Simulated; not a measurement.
A periodic model of amorphous Si20P2O45:

```
CELL_PARAMETERS angstrom
     10.11636     0.00000     0.00000
      0.00000    10.11636     0.00000
      0.00000     0.00000    10.11636
ATOMIC_POSITIONS crystal
  Si 0.90077 0.48894 0.21190
  Si 0.32826 0.92375 0.33183
  Si 0.91382 0.90297 0.56411
  Si 0.67705 0.28035 0.18038
  Si 0.84398 0.57470 0.92802
  Si 0.21484 0.86166 0.04629
  Si 0.30512 0.32277 0.53828
  Si 0.56771 0.82383 0.17099
  Si 0.13344 0.06357 0.54934
  Si 0.91261 0.85455 0.01653
  Si 0.63910 0.97998 0.67324
  Si 0.27144 0.04611 0.80640
  Si 0.14098 0.71447 0.62587
  Si 0.40226 0.86297 0.61631
  Si 0.82018 0.76796 0.29770
  Si 0.23026 0.34028 0.82002
  Si 0.68326 0.03904 0.97274
  Si 0.01150 0.46910 0.70681
  Si 0.10345 0.50570 0.43595
  Si 0.52265 0.14760 0.42138
  P  0.29950 0.55390 0.03684
  P  0.57826 0.53496 0.04841
  O  0.38072 0.01205 0.68945
  O  0.07368 0.33842 0.77877
  O  0.12978 0.66146 0.47228
  O  0.44885 0.27373 0.49002
  O  0.24933 0.44012 0.44520
  O  0.67294 0.18113 0.05337
  O  0.67518 0.83710 0.28839
  O  0.29465 0.94914 0.93432
  O  0.21271 0.91636 0.19837
  O  0.11456 0.59125 0.72723
  O  0.20387 0.96585 0.44384
  O  0.25683 0.69980 0.01018
  O  0.18997 0.21172 0.52822
  O  0.97485 0.04594 0.51965
  O  0.06662 0.86540 0.98255
  O  0.84300 0.73455 0.92969
  O  0.83768 0.99185 0.97898
  O  0.60333 0.07080 0.54108
  O  0.42083 0.82684 0.22027
  O  0.28518 0.76738 0.67367
  O  0.63341 0.05594 0.81967
  O  0.59730 0.66555 0.12086
  O  0.13902 0.03991 0.71384
  O  0.40732 0.84288 0.45833
  O  0.41940 0.06384 0.33097
  O  0.81988 0.34880 0.20840
  O  0.44895 0.54420 0.96559
  O  0.28060 0.19633 0.87117
  O  0.02067 0.81736 0.64919
  O  0.03892 0.47738 0.29122
  O  0.57784 0.41251 0.14011
  O  0.59672 0.92384 0.04814
  O  0.87679 0.50837 0.78651
  O  0.68857 0.51827 0.94462
  O  0.87774 0.81032 0.43827
  O  0.62849 0.21200 0.31489
  O  0.81363 0.60581 0.28279
  O  0.79060 0.93103 0.66007
  O  0.99581 0.44774 0.54739
  O  0.55307 0.84071 0.67298
  O  0.90590 0.82234 0.17375
  O  0.23079 0.45590 0.93798
  O  0.32014 0.37832 0.69149
  O  0.92946 0.52329 0.05473
  O  0.30490 0.51213 0.17520
```

Methods: PBE, scalar-relativistic without spin-orbit coupling; r2SCAN, scalar-relativistic without spin-orbit coupling; HSE06, scalar-relativistic without spin-orbit coupling. Neutral PBE cell, which sets geometry, pressure and energy: sampling: a 2×2×2 Γ-centred mesh; Fermi-Dirac width 0.02 eV; no spin polarisation. Exact exchange is cut at the faces of this 10 Å cell, which leaves hybrid gaps a finite-size error.

A CHGNet melt-quench gave the starting glass, which DFT then relaxed. O atoms were pushed apart under 1.9 Å during the dynamics, to hinder bonds among them. The hot cell started wider than the set density and was brought back towards it in steps. It is the lowest in DFT energy of 2 quenches. It is a model cell: composition and starting density were chosen by hand, and all elements were melted together. No dispersion term was used. Its density started from a set value of 2.15 and ended at 2.15 g/cm³. The simulated quench (nominally 140 K/ps over its main leg) is rapid and tends to freeze in more defects than a deposited or slowly cooled glass has. Values belong to this one cell and scatter from quench to quench. The volume was held where the preparation left it.

Problem. Give the pressure, the energy against reference phases and the spacing of the highest filled and lowest empty levels.

Solution. 
| Property | Value |
|---|---|
| Pressure on a 2×2×2 Γ-centred mesh | -1.1 kbar |
| Largest force and stress component on that mesh (the relaxation ran on the zone centre alone) | 0.04 eV/Å and 3.7 GPa |
| Energy relative to alpha cristobalite + P2O5 (Fdd2) (lowest mix at this level among the phases computed, not always the ambient ones) | 0.097 eV/atom |
| Level gap on a 2×2×2 Γ-centred mesh (PBE) | 4.42 eV |
| Level gap at the zone centre (PBE) | 4.43 eV |
| Level gap at the zone centre (r2SCAN) | 5.14 eV |
| Level gap at the zone centre (HSE06) | 6.25 eV |
| Distance between the nearest levels spread over more than a fifth of the atoms or a third of the atoms of their main element (six at least) (PBE, zone centre) | 5.23 eV |

Problem. At PBE and the zone centre, how localised are the states just below and above the Fermi level (participation number: the atoms over which a state spreads)?

Solution. The highest filled state is spread over 5.0 atoms' worth, largest on O33, with weights by element (charge in smoothed Voronoi cells) O 0.95, Si 0.05, P 0.00. The lowest empty state is spread over 56.1 atoms' worth, largest on O53, with weights by element (charge in smoothed Voronoi cells) O 0.70, Si 0.25, P 0.05.

At PBE the levels at the filled edge of the gap are localised (band-tail or defect states), and the nearest spread-out levels lie 5.2 eV apart at the zone centre.

Neighbours within Si-Si 2.60 Å, Si-P 2.55 Å, Si-O 1.94 Å, P-P 2.50 Å, P-O 2.08 Å, O-O 1.58 Å count as bonded. Two cations that share two anions don't count as bonded, nor two that share one unless they lie closer than Si-Si 2.38 Å, Si-P 2.33 Å, P-P 2.29 Å.

A PBE run started with 1 μB on atoms that lack a bond or may hold spare charge lost its moments; other starts weren't tried.
